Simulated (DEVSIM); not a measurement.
Device: TiN/AlN/p-GaSb capacitor, at 350 K.

```csv
layer (left to right),material,thickness (nm),Na (cm⁻³)
1,AlN,2.30,-
2,GaSb,760,6.2e17
```

Metal gate on the left, work function 4.7 eV. Fixed charge at the semiconductor interface -1.1e10 cm⁻² (in units of +e); no interface traps.

The device is made up for the run: typed textbook-type constants, with dimensions and the other settings drawn at random. Values at 300 K; Nc and Nv go as T^1.5, mobilities as T to minus their exponent, the gap by Varshni's rule with the affinity fixed.

```csv
parameter,AlN,GaSb
gap (eV),6.1,0.726
affinity (eV),1.9,4.06
permittivity,8.5,15.7
Nc (cm⁻³),-,2.1e17
Nv (cm⁻³),-,1.8e19
Varshni α (eV/K),-,0.00042
Varshni β (K),-,140
```

Model (solved in DEVSIM): 1D Poisson equation in equilibrium, Boltzmann statistics, complete ionisation; no quantum confinement or tunnelling. Metal contacts follow the ideal Schottky-Mott rule: no Fermi-level pinning, no interface dipoles.

Q: Tabulate band edges, carrier densities and field at 0.4 V on the gate.

A: Energies count from the Fermi level of the right contact; mesh points crowd at the junctions.

```json
[
 {"x (μm)": "0.000", "Ec (eV)": "2.400", "Ev (eV)": "-3.700", "n (cm⁻³)": "< 1e2", "p (cm⁻³)": "< 1e2", "field (V/cm)": "350000"},
 {"x (μm)": "0.0007109", "Ec (eV)": "2.425", "Ev (eV)": "-3.675", "n (cm⁻³)": "< 1e2", "p (cm⁻³)": "< 1e2", "field (V/cm)": "350000"},
 {"x (μm)": "0.001342", "Ec (eV)": "2.447", "Ev (eV)": "-3.653", "n (cm⁻³)": "< 1e2", "p (cm⁻³)": "< 1e2", "field (V/cm)": "350000"},
 {"x (μm)": "0.002046", "Ec (eV)": "2.472", "Ev (eV)": "-3.628", "n (cm⁻³)": "< 1e2", "p (cm⁻³)": "< 1e2", "field (V/cm)": "350000"},
 {"x (μm)": "0.003135", "Ec (eV)": "0.336", "Ev (eV)": "-0.371", "n (cm⁻³)": "3.9e12", "p (cm⁻³)": "1.0e14", "field (V/cm)": "180000"},
 {"x (μm)": "0.004808", "Ec (eV)": "0.365", "Ev (eV)": "-0.342", "n (cm⁻³)": "1.5e12", "p (cm⁻³)": "2.7e14", "field (V/cm)": "170000"},
 {"x (μm)": "0.007658", "Ec (eV)": "0.411", "Ev (eV)": "-0.296", "n (cm⁻³)": "3.2e11", "p (cm⁻³)": "1.2e15", "field (V/cm)": "150000"},
 {"x (μm)": "0.01581", "Ec (eV)": "0.510", "Ev (eV)": "-0.197", "n (cm⁻³)": "1.2e10", "p (cm⁻³)": "3.3e16", "field (V/cm)": "93000"},
 {"x (μm)": "0.02721", "Ec (eV)": "0.576", "Ev (eV)": "-0.131", "n (cm⁻³)": "1.3e9", "p (cm⁻³)": "3.0e17", "field (V/cm)": "30000"},
 {"x (μm)": "0.04904", "Ec (eV)": "0.597", "Ev (eV)": "-0.109", "n (cm⁻³)": "6.6e8", "p (cm⁻³)": "6.0e17", "field (V/cm)": "1300"},
 {"x (μm)": "0.08623", "Ec (eV)": "0.598", "Ev (eV)": "-0.109", "n (cm⁻³)": "6.4e8", "p (cm⁻³)": "6.2e17", "field (V/cm)": "≈ 0"},
 {"x (μm)": "0.1926", "Ec (eV)": "0.598", "Ev (eV)": "-0.109", "n (cm⁻³)": "6.4e8", "p (cm⁻³)": "6.2e17", "field (V/cm)": "≈ 0"},
 {"x (μm)": "0.3413", "Ec (eV)": "0.598", "Ev (eV)": "-0.109", "n (cm⁻³)": "6.4e8", "p (cm⁻³)": "6.2e17", "field (V/cm)": "≈ 0"},
 {"x (μm)": "0.5260", "Ec (eV)": "0.598", "Ev (eV)": "-0.109", "n (cm⁻³)": "6.4e8", "p (cm⁻³)": "6.2e17", "field (V/cm)": "≈ 0"},
 {"x (μm)": "0.6543", "Ec (eV)": "0.598", "Ev (eV)": "-0.109", "n (cm⁻³)": "6.4e8", "p (cm⁻³)": "6.2e17", "field (V/cm)": "≈ 0"},
 {"x (μm)": "0.7041", "Ec (eV)": "0.598", "Ev (eV)": "-0.109", "n (cm⁻³)": "6.4e8", "p (cm⁻³)": "6.2e17", "field (V/cm)": "≈ 0"},
 {"x (μm)": "0.7300", "Ec (eV)": "0.598", "Ev (eV)": "-0.109", "n (cm⁻³)": "6.4e8", "p (cm⁻³)": "6.2e17", "field (V/cm)": "≈ 0"},
 {"x (μm)": "0.7453", "Ec (eV)": "0.598", "Ev (eV)": "-0.109", "n (cm⁻³)": "6.4e8", "p (cm⁻³)": "6.2e17", "field (V/cm)": "≈ 0"},
 {"x (μm)": "0.7551", "Ec (eV)": "0.598", "Ev (eV)": "-0.109", "n (cm⁻³)": "6.4e8", "p (cm⁻³)": "6.2e17", "field (V/cm)": "≈ 0"},
 {"x (μm)": "0.7589", "Ec (eV)": "0.598", "Ev (eV)": "-0.109", "n (cm⁻³)": "6.4e8", "p (cm⁻³)": "6.2e17", "field (V/cm)": "≈ 0"},
 {"x (μm)": "0.7610", "Ec (eV)": "0.598", "Ev (eV)": "-0.109", "n (cm⁻³)": "6.4e8", "p (cm⁻³)": "6.2e17", "field (V/cm)": "≈ 0"},
 {"x (μm)": "0.7623", "Ec (eV)": "0.598", "Ev (eV)": "-0.109", "n (cm⁻³)": "6.4e8", "p (cm⁻³)": "6.2e17", "field (V/cm)": "≈ 0"}
]
```
